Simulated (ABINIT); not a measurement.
## Several settings converged on a (111) slab of Pd (cut from a parent of space group no. 225; 3 atoms in the cell)

```
CELL_PARAMETERS angstrom
      2.75890     0.00000     0.00000
      1.37945     2.38928     0.00000
      0.00000     0.00000    18.50530
ATOMIC_POSITIONS crystal
  Pd 0.33333 0.33333 0.37827
  Pd 0.66667 0.66667 0.50000
  Pd 0.00000 0.00000 0.62173
```

Base method: PBE, PAW (JTH v2.0 PBE PAW) (plane waves; ABINIT).

Base settings: pseudos = [Pd.GGA_PBE-JTH.xml]; ecut = 653 eV; pawecutdg = 1306 eV; occopt = 3; tsmear = 0.1 eV; ngkpt = 6 6 1; nshiftk = 1; shiftk = 0 0 0; potentials = JTH v2.0 PBE PAW; nband = 35.

The count of work is k-points × plane waves × bands × iterations; it is no time. Core times come from one kind of shared machine, to one figure; runs under 30 s give none. They scatter widely (on the cutoff ladder, 435 eV took less time than 327 eV), so they don't show what a setting costs.

**The vacuum**

The mesh stays at the base's, so the ladder's end is converged at best in this setting alone.

Only quantities that move along the ladder and can be compared are tabulated.

These are the values that this program gave, and no reference: the one-centre exchange-correlation terms come from a truncated expansion.

```csv
vacuum between outermost atoms (Å),free energy less the last step's (meV/atom),largest difference of a force vector from the last step's (eV/Å),count of work / last,core time / last (rough)
3.0,-247.52,0.955,0.19,0.2
5.0,-7.02,0.043,0.24,0.1
7.0,-0.04,0.002,0.35,0.2
14.0,0.07,0.000,0.74,0.7
20.0,0.00,0.000,1.0,1
```

Smallest vacuum between outermost atoms (Å) that holds the free energy within 5 meV/atom of the last step, with all finer ones: 7.0, at 0.35 of the last step's count of work and about 0.2 of the last step's time; the step before is off by 7.0 meV/atom.

Smallest vacuum between outermost atoms (Å) that holds the forces within 0.01 eV/Å of the last step, with all finer ones: 7.0, at 0.35 of the last step's count of work and about 0.2 of the last step's time; the step before is off by 0.043 eV/Å.

**The k-point mesh**

Only quantities that move along the ladder and can be compared are tabulated.

These are the values that this program gave, and no reference: the one-centre exchange-correlation terms come from a truncated expansion.

```tsv
ngkpt	free energy less the last step's (meV/atom)	largest difference of a force vector from the last step's (eV/Å)	count of work / last	core time / last (rough)
5 5 1	52.05	0.022	0.33	0.4
6 6 1	1.21	0.077	0.44	0.9
7 7 1	-6.80	0.031	0.54	1.0
10 10 1	0.00	0.000	1.0	1
```

Coarsest ngkpt that holds the free energy within 5 meV/atom: not settled: the last two steps still differ by 6.8 meV/atom, over half the tolerance, so the ladder does not show it.

Coarsest ngkpt that holds the forces within 0.02 eV/Å: not settled: the last two steps still differ by 0.031 eV/Å, over half the tolerance, so the ladder does not show it.

**The plane-wave cutoff**

Moved along: pawecutdg.

The mesh stays at the base's, so the ladder's end is converged at best in this setting alone.

Only quantities that move along the ladder and can be compared are tabulated.

These are the values that this program gave, and no reference: the one-centre exchange-correlation terms come from a truncated expansion.

```tsv
ecut	free energy less the last step's (meV/atom)	largest difference of a force vector from the last step's (eV/Å)	count of work / last	core time / last (rough)
327 eV	168.19	0.186	0.19	0.2
435 eV	57.85	0.014	0.43	0.1
653 eV	4.93	0.003	0.76	0.8
762 eV	0.00	0.000	1.0	1
```

Coarsest ecut that holds the forces within 0.02 eV/Å of the last step, with all finer ones: 435 eV, at 0.43 of the last step's count of work; the step before is off by 0.19 eV/Å.

Coarsest ecut that holds the free energy within 2 meV/atom: not settled: the last two steps still differ by 4.9 meV/atom, over half the tolerance, so the ladder does not show it.

On the base run: the starting cell has typed, rounded lattice constants, without a prior relaxation at this level. The slab is cut from that crystal, and its faces are unrelaxed. Its lattice was rescaled by up to half a per cent. Spin polarisation is off. Without a gap this mesh is coarse (it stands for a supercell whose shortest in-plane vector is 17 Å).

Left out of this page: 1 run of the series failed or unconverged.
